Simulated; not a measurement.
For cubic perovskite BaZrO₃, PBE (plane waves, PAW) gives:

```
Item                                       Result
---------------------------------  --------------
lattice constant a                        4.227 Å
bulk modulus                              150 GPa
cohesive energy                      6.77 eV/atom
band gap at the measured cell             3.24 eV
electronic dielectric constant ε∞            4.87
elastic constant C11                      291 GPa
elastic constant C44                     83.5 GPa
Voigt–Reuss–Hill shear modulus           91.8 GPa
enthalpy of formation              -3.282 eV/atom
```

Task: What does r²SCAN (PAW) give for the same quantities?

Result: 
- lattice constant a: 4.205 Å (falls by 0.5 %)
- bulk modulus: 163 GPa (rises by 8.7 %)
- cohesive energy: 6.85 eV/atom (grows by 0.08 eV/atom)
- band gap at the measured cell: 3.76 eV (increases by 0.52 eV)
- high-frequency dielectric constant: 4.48 (falls by 8.0 %)
- elastic constant C11: 319 GPa (goes up by 9.6 %)
- elastic constant C44: 91.0 GPa (goes up by 9.0 %)
- Voigt–Reuss–Hill shear modulus: 101 GPa (rises by 10 %)
- formation enthalpy: -3.599 eV/atom (moves by -0.317 eV/atom)

For comparison: lattice constant a 4.191 Å (measured, temperature not stated, not corrected to a static lattice; as tabulated in Evaestov et al. (2010), arXiv:1010.1170); bulk modulus 189 GPa (measured, temperature not stated, no zero-point or thermal correction; as tabulated in Sepliarsky et al. (2023), arXiv:2212.03924); band gap 5.3 eV (measured, temperature not stated, no zero-point or thermal correction, first of three measured values (5.3, 4.86, 4.8); as tabulated in Lindman et al. (2015), arXiv:1503.06612); formation enthalpy -3.689 eV/atom (measured, 298 K, no zero-point or thermal correction, our sources range from -3.689 to -3.667; as tabulated in Friedrich et al. (2018), arXiv:1811.08952).

Changes are worked out from the printed values.

Unless a cell is named, each level is at its own relaxed cell (PBE 15.11, r²SCAN 14.87 Å³/atom), held cubic; under PBE this cell has imaginary phonons at R.

Spin–orbit coupling is included only where a level's name says +SOC; with heavier elements it mostly lowers gaps and can invert bands. Density-functional gaps are differences of (generalised) Kohn–Sham levels.

The program's density-functional and Hartree–Fock values are scalar-relativistic unless marked +SOC, with PAW data made under PBE.
